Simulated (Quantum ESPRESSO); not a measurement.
## A self-consistent single point of BiSbPd2 (P-6m2, 4 atoms in the cell) with Quantum ESPRESSO

Computed with PBEsol, PseudoDojo standard norm-conserving (PBESOL) pseudopotentials (plane waves; Quantum ESPRESSO).

The input file:

```fortran
&CONTROL
 calculation = 'scf',
 prefix = 'scf',
 outdir = './tmp',
 pseudo_dir = './',
 tprnfor = .true.,
 tstress = .true.,
/
&SYSTEM
 ibrav = 4,
 celldm(1) = 7.81281131,
 celldm(3) = 1.3585627984,
 nat = 4,
 ntyp = 3,
 ecutwfc = 85,
 occupations = 'smearing',
 smearing = 'fermi-dirac',
 degauss = 0.0073499,
/
&ELECTRONS
 conv_thr = 1.0d-10,
 mixing_beta = 0.4,
/
ATOMIC_SPECIES
Sb   121.7600  Sb.upf
Bi   208.9804  Bi.upf
Pd   106.4200  Pd.upf
ATOMIC_POSITIONS {crystal}
Sb    0.66666667    0.33333333    0.00000000
Bi    0.00000000    0.00000000    0.50000000
Pd    0.33333333    0.66666667    0.75651000
Pd    0.33333333    0.66666667    0.24349000
K_POINTS {automatic}
6 6 4  0 0 0
```

The program printed (abridged):

```
     G-vector sticks info
     --------------------
     sticks:   dense  smooth     PW     G-vecs:    dense   smooth      PW
     Sum        1417    1417    421                59439    59439    9033

     bravais-lattice index     =            4
     lattice parameter (alat)  =       7.8128  a.u.
     unit-cell volume          =     561.0898 (a.u.)^3
     number of atoms/cell      =            4
     number of atomic types    =            3
     number of electrons       =        66.00
     number of Kohn-Sham states=           40
     kinetic-energy cutoff     =      85.0000  Ry
     charge density cutoff     =     340.0000  Ry
     scf convergence threshold =      1.0E-10
     mixing beta               =       0.4000
     number of iterations used =            8  plain     mixing
     Exchange-correlation= PBESOL
                           (   1   4  10   8   0   0   0)

     crystal axes: (cart. coord. in units of alat)
               a(1) = (   1.000000   0.000000   0.000000 )
               a(2) = (  -0.500000   0.866025   0.000000 )
               a(3) = (   0.000000   0.000000   1.358563 )

     reciprocal axes: (cart. coord. in units 2 pi/alat)
               b(1) = (  1.000000  0.577350 -0.000000 )
               b(2) = (  0.000000  1.154701  0.000000 )
               b(3) = (  0.000000 -0.000000  0.736072 )

     ./Sb.upf
     Pseudo is Norm-conserving + core correction, Zval = 15.0
     Using radial grid of 1426 points,  8 beta functions with:

     ./Bi.upf
     Pseudo is Norm-conserving + core correction, Zval = 15.0
     Using radial grid of 1474 points,  8 beta functions with:

     ./Pd.upf
     Pseudo is Norm-conserving + core correction, Zval = 18.0
     Using radial grid of 1238 points,  6 beta functions with:

     atomic species   valence    mass     pseudopotential
     Sb               15.00   121.76000     Sb( 1.00)
     Bi               15.00   208.98040     Bi( 1.00)
     Pd               18.00   106.42000     Pd( 1.00)

     12 Sym. Ops. (no inversion) found

   Cartesian axes

     site n.     atom                  positions (alat units)
         1        Sb     tau(   1) = (   0.5000000   0.2886751   0.0000000  )
         2        Bi     tau(   2) = (   0.0000000   0.0000000   0.6792814  )
         3        Pd     tau(   3) = (  -0.0000000   0.5773503   1.0277663  )
         4        Pd     tau(   4) = (  -0.0000000   0.5773503   0.3307965  )

     number of k points=    21  Fermi-Dirac smearing, width (Ry)=  0.0073
                       cart. coord. in units 2pi/alat
        k(    1) = (   0.0000000   0.0000000   0.0000000), wk =   0.0138889
        k(    2) = (   0.0000000   0.0000000   0.1840180), wk =   0.0277778
        k(    3) = (   0.0000000   0.0000000  -0.3680360), wk =   0.0138889
   [... 18 lines left out ...]

     Dense  grid:    59439 G-vectors     FFT dimensions: (  45,  45,  64)

     Initial potential from superposition of free atoms

     starting charge      65.9984, renormalised to      66.0000

     Self-consistent Calculation

     iteration #  1     ecut=    85.00 Ry     beta= 0.40
     Davidson diagonalization with overlap
     ethr =  1.00E-02,  avg # of iterations =  4.3

     total energy              =    -883.86619675 Ry
     estimated scf accuracy    <       1.48546575 Ry

     iteration #  2     ecut=    85.00 Ry     beta= 0.40
     Davidson diagonalization with overlap
     ethr =  2.25E-03,  avg # of iterations =  2.0

     total energy              =    -884.33263270 Ry
     estimated scf accuracy    <       0.92576229 Ry

     iteration #  3     ecut=    85.00 Ry     beta= 0.40
     Davidson diagonalization with overlap
     ethr =  1.40E-03,  avg # of iterations =  2.0

     total energy              =    -884.43663190 Ry
     estimated scf accuracy    <       0.02195809 Ry

   [... 7 blocks of this kind left out ...]

     iteration # 11     ecut=    85.00 Ry     beta= 0.40
     Davidson diagonalization with overlap
     ethr =  1.44E-11,  avg # of iterations =  4.1

     total energy              =    -884.44597627 Ry
     estimated scf accuracy    <          1.4E-09 Ry

     iteration # 12     ecut=    85.00 Ry     beta= 0.40
     Davidson diagonalization with overlap
     ethr =  2.07E-12,  avg # of iterations =  2.0

     End of self-consistent calculation

          k = 0.0000 0.0000 0.0000 (  7435 PWs)   bands (ev):

   -69.1083 -69.0931 -34.9703 -34.9080 -34.9080 -34.8896 -34.8896 -34.7821
   -13.5427 -13.5427 -13.5415 -13.5415 -13.5360  -7.2660  -7.2660  -7.2645
    -7.2645  -7.2534   2.8460   6.2147   9.6031  10.5079  10.5079  10.9494
    11.8463  11.8463  12.3968  12.3968  13.3445  13.3445  15.5594  16.3542
    16.3542  18.5177  18.5788  18.8282  18.8282  20.3065  21.7803  21.7803

          k = 0.0000 0.0000 0.1840 (  7459 PWs)   bands (ev):

   -69.1064 -69.0950 -34.9453 -34.9055 -34.9055 -34.8920 -34.8920 -34.8075
   -13.5427 -13.5427 -13.5415 -13.5415 -13.5359  -7.2662  -7.2662  -7.2645
    -7.2645  -7.2529   3.0794   5.4543  10.6169  10.7257  10.7257  11.2327
    11.9926  11.9926  12.0673  12.0673  12.9854  12.9854  14.9737  16.8332
    16.9637  16.9637  18.6605  18.6605  19.3297  21.3564  21.8066  21.8066

   [... 19 blocks of this kind left out ...]

     the Fermi energy is    15.5475 ev

!    total energy              =    -884.44597627 Ry
     estimated scf accuracy    <          6.6E-11 Ry
     smearing contrib. (-TS)   =      -0.00537602 Ry
     internal energy E=F+TS    =    -884.44060025 Ry

     The total energy is F=E-TS. E is the sum of the following terms:
     one-electron contribution =    -332.10863752 Ry
     hartree contribution      =     206.78282747 Ry
     xc contribution           =    -169.62709568 Ry
     ewald contribution        =    -589.48769452 Ry

     convergence has been achieved in  12 iterations

     Forces acting on atoms (cartesian axes, Ry/au):

     atom    1 type  1   force =    -0.00000000   -0.00000000    0.00000000
     atom    2 type  2   force =    -0.00000000   -0.00000000    0.00000000
     atom    3 type  3   force =     0.00000000    0.00000000   -0.00057829
     atom    4 type  3   force =     0.00000000    0.00000000    0.00057829

     Total force =     0.000818     Total SCF correction =     0.000007

          total   stress  (Ry/bohr**3)                   (kbar)     P=       20.78
   0.00014048  -0.00000000   0.00000000           20.67       -0.00        0.00
  -0.00000000   0.00014048   0.00000000           -0.00       20.67        0.00
   0.00000000   0.00000000   0.00014290            0.00        0.00       21.02

   JOB DONE.
```

The run converged in 12 iterations.

The starting cell comes from a database of computed structures (which also holds hypothetical and non-ambient phases and stackings), without a prior relaxation at this level. Its lattice was rescaled by a random factor within 2.5 % of one. Spin polarisation is off.

Cost on one core of a shared machine: roughly 70 s.
